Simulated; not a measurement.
Abridged output:

```
Pseudopotential: Sb, paw, valence charge 15
Pseudopotential: Te, paw, valence charge 16
Crystal: 5 atoms, lattice volume = 164.013 Å³
Basis set: ecut = 500 eV, 4177 PW (Γ), exchange–correlation on 320×320×320 points (64 copies of the dense FFT grid, shifted against one another)
Bands: 44, of which v1, the nominal top of the filled ones, is band 39 counted from 1 (38 counted from 0)
Symmetry: 12 space group operations
k-points: 85 of 729
Functional: x = r2scan, c = r2scan + rvv10(b = 11.95, C = 0.0093); τ floored in thin density (d = 2e-4 eV/Å³)
SCF iter   1: F=—  HF=-33973.428248 eV  |F-HF|=—  |Δ(HF+E_count)|=         —  Δρ=3.62e-3  dr2=2.48e-2  dr2_τ=3.40e-3  ethr=1.77e-3  ⟨swp⟩=8.1  Hψ=14889  notcnv=0
SCF iter   2: F=—  HF=-33973.449603 eV  |F-HF|=—  |Δ(HF+E_count)|=   2.14e-2  Δρ=1.98e-3  dr2=6.20e-3  dr2_τ=8.94e-5  ethr=3.18e-5  ⟨swp⟩=2.4  Hψ=6442  notcnv=0  defer=2
SCF 1 converged in 9 iterations: F = -33973.450450 eV  dr2 = 1.71e-10
SCF converged after 9 iterations
Free energy (F): -33973.450450 eV
Internal energy: -33973.450206 eV  (E = F + TS)
E sigma→0 (E₀):  -33973.450328 eV
Entropy (-TS):   -0.000244 eV (-0.049 meV/atom)
Fermi energy:    9.156112 eV
--- Forces (eV/Å), atoms counted from 1 ---
  atom   1  Sb    -0.00000000     0.00000000    -0.00148087
  atom   2  Sb     0.00000000     0.00000000     0.00148087
  atom   3  Te     0.00000000     0.00000000    -0.00000000
  atom   4  Te     0.00000000     0.00000000    -0.00134799
  atom   5  Te     0.00000000    -0.00000000     0.00134799
--- Stress (GPa, compression-positive) ---
        0.001249       0.000000      -0.000000
        0.000000       0.001249       0.000000
        0.000000       0.000000      -0.005800
  P = ⅓ Tr σ = -0.0011 GPa (-0.011 kbar)
```

What was computed, and what are the main results?

Sb2Te3, 5 atoms in the cell, with r2SCAN+rVV10 (PAW, no spin-orbit coupling). The last SCF converged to F = -33973.450450 eV, or -6794.6901 eV per atom, at a pressure of 0.00 GPa. The total energy compares only with runs of the same code, potentials and settings.

With Sb and Te present, leaving out spin-orbit coupling can change the band edges. Stability against distortions was not tested. The cell was made from Bi2Te3 by this change: Bi → Sb.
